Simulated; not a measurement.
Base system: K$_{2}$Se in the anti-fluorite structure (space group Fm-3m, No. 225).

```
K2Se
1.0
    0.00000     3.80484     3.80484
    3.80484     0.00000     3.80484
    3.80484     3.80484     0.00000
K Se
2 1
Direct
  0.25000   0.25000   0.25000
  0.75000   0.75000   0.75000
  0.00000   0.00000   0.00000
```

Cartesian axes are those of the cell as printed.

Computed with PBEsol/PAW, no spin-orbit coupling.

The change: an isotropic linear strain of −3.00 %; the atoms relax in the strained cell.

### Question
Predict the stress tensor and what it implies for the stiffness.

### Answer
Stress of the strained cell less that of the base (GPa, compression positive):
```
   1.95    0.00    0.00
   0.00    1.95    0.00
   0.00    0.00    1.95
```

Then B = −ΔP/(ΔV/V₀) with ΔV/V₀ = -0.0873 gives secant stiffness values (nonlinear terms included at this strain): B ≈ 22 GPa.

As a check, the harmonic strain energy −½ V₀ Δσ:ε is 20 meV/atom; the computed energy rise is 18 meV/atom.

No phonon test of stability was made.
